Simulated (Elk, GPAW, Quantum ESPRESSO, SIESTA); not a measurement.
**One structure in several programs: CuNiO₂ (C2/m, 4 atoms in the cell)**

Self-consistent single point.

```xyz
4
Lattice="2.7060 -1.4113 0.0000 2.7060 1.4113 0.0000 -2.6848 0.0000 4.9293" Properties=species:S:1:pos:R:3 pbc="T T T"
Cu     0.0000     0.0000     0.0000
Ni    -1.3424     0.0000     2.4646
O      2.3684     0.0000     1.3245
O      0.3588     0.0000     3.6048
```
Moments meant for the start (each program seeds them in its own way; μB, in the order of the atoms Cu Ni O O): 1.0 2.0 0.0 0.0.

Shared settings, as Quantum ESPRESSO writes them: occupations = smearing; smearing = fd; degauss = 0.0099958 Ry; nspin = 2; K_POINTS = automatic 8 8 4 0 0 0. Potentials and cutoffs stand in the table.

| code | model | largest force (eV/Å) | size of the net moment (μB/atom) | cutoff |
|---|---|---|---|---|
| SIESTA | LDA PW92+U, numerical atomic orbitals DZP, PseudoDojo LDA standard norm-conserving potentials (rewritten from UPF to PSML) | 0.809 | 0.28 | grid 350 Ry |
| Quantum ESPRESSO | LDA (PZ)+U, GBRV 1.5 ultrasoft (LDA) pseudopotentials | 0.564 | 0.27 | 50 Ry |
| GPAW | LDA (Perdew-Wang 92)+U, GPAW PAW datasets LDA (gpaw-data 1.0.1) | 0.627 | 0.27 | 900 eV |
| Elk | LDA (PW92)+U, all-electron FP-LAPW, Elk's shipped species files, default APW+lo basis | – | 0.27 | rgkmax 7 |

Hubbard term: ortho-atomic; U Ni-3d 1 eV.

A dash marks a value that a program does not give, or that is left out as unsure.

Cu and Ni were started with parallel moments, but in Quantum ESPRESSO, GPAW and Elk the run ended with a small Cu moment (about -0.26 μB) opposite to that of Ni (about 1.2 μB). With U or open f shells several self-consistent states can exist.

The spread over the programs that give each value: largest force within 0.245 eV/Å; size of the net moment within 0.01 μB/atom.

SIESTA uses small atom-centred bases, whose incompleteness enters pressures, forces and empty levels differently from a plane-wave cutoff. Elk treats all electrons, but the usual bases taken here (sphere radii, linearisation, local orbitals, empty states) were not tested for convergence, so the values are no reference for the others. The same LDA comes in different parametrisations, which differ slightly. The same U acts on different projectors in each program, which moves gaps, moments and pressures. In the force vectors, SIESTA (by 0.269) lies more than 0.08 eV/Å from the median of the plane-wave programs.

The starting cell comes from a database of computed structures (which also holds hypothetical and non-ambient phases and stackings), without a prior relaxation at this level. Its lattice was rescaled by a random factor within 2.5 % of one.

Left out of this page: unnamed code (with a known weakness of the program).
